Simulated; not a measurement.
We consider antifluorite Na2O, described by HSE06-D3(BJ) (plane waves, PAW).

Input file:

Input:
```yaml
crystal:
  lattice:
    - [0.0, 2.6887971768, 2.6887971768]
    - [2.6887971768, 0.0, 2.6887971768]
    - [2.6887971768, 2.6887971768, 0.0]
  atoms:
    - { symbol: Na, position: [0.25, 0.25, 0.25] }
    - { symbol: Na, position: [0.75, 0.75, 0.75] }
    - { symbol: O, position: [0.0, 0.0, 0.0] }
basis:
  ecutwfc: 460
  ecutrho_ratio: 4
  xc_grid: 2
kpoints:
  mp_grid: { grid: [8, 8, 8] }
hamiltonian:
  xc: hse06
  dispersion: d3bj
  pseudopotentials: { kind: paw }
scf:
  occupations: { method: fermi_dirac, width: 0.01 }
  convergence: { dr2_threshold: 0.0000000003 }
output:
  forces: true
  stress: true
  eigenvalues: true
```

The run printed, among other lines:

```
WARN output.stress: scf.exx.energy_threshold = 1e-6 eV is looser than the 3e-8 eV advised for a stress under a hybrid functional (1e-8 eV for each atom of the …
Crystal: 3 atoms, lattice volume = 38.878 Å³
Basis set: ecut = 460 eV, 893 PW (Γ), exchange–correlation on 54×54×54 points (8 copies of the dense FFT grid, shifted against one another)
Bands: 16, of which v1, the nominal top of the filled ones, is band 12 counted from 1 (11 counted from 0)
Symmetry: 48 space group operations
Space group: Fm-3m (ITA 225), of the structure as read, at distance tolerance 3.4e-5 Å
k-points: 29 of 512
SCF iter   1: F=—  HF=-3542.330369 eV  |F-HF|=—  |Δ(HF+E_count)|=         —  Δρ=1.81e-3  dr2=1.07e-3
SCF iter   2: F=—  HF=-3542.330778 eV  |F-HF|=—  |Δ(HF+E_count)|=   4.10e-4  Δρ=1.54e-3  dr2=5.76e-4
  ...
Crystal: 3 atoms, lattice volume = 38.878 Å³
Initial density: handed on by an earlier stage of this run
Crystal: 3 atoms, lattice volume = 38.878 Å³
SCF iter   4: F=—  HF=-3542.365390 eV  |F-HF|=—  |Δ(HF+E_count)|=   1.13e-9  Δρ=8.72e-7  dr2=4.52e-10
SCF iter   5: F=-3542.365390 eV  HF=-3542.365390 eV  |F-HF|=2.83e-10  |Δ(HF+E_count)|=   3.69e-9  Δρ=1.05e-6  dr2=1.95e-10
SCF 3 converged in 5 iterations: F = -3542.365390 eV  dr2 = 1.95e-10
Free energy (F): -3542.365390 eV
Internal energy: -3542.365390 eV  (E = F + TS)
E sigma→0 (E₀):  -3542.365390 eV
Fermi energy:    4.950152 eV
--- Forces (eV/Å), atoms counted from 1 ---
  atom   1  Na    -0.00000000    -0.00000000     0.00000000
  atom   2  Na     0.00000000    -0.00000000     0.00000000
  atom   3  O     -0.00000000     0.00000000    -0.00000000
--- Stress (GPa, compression-positive) ---
        0.004485       0.000000       0.000000
       -0.000000       0.004485       0.000000
        0.000000      -0.000000       0.004485
  P = ⅓ Tr σ = 0.0045 GPa (0.045 kbar)
```

The PAW data were made under PBE.
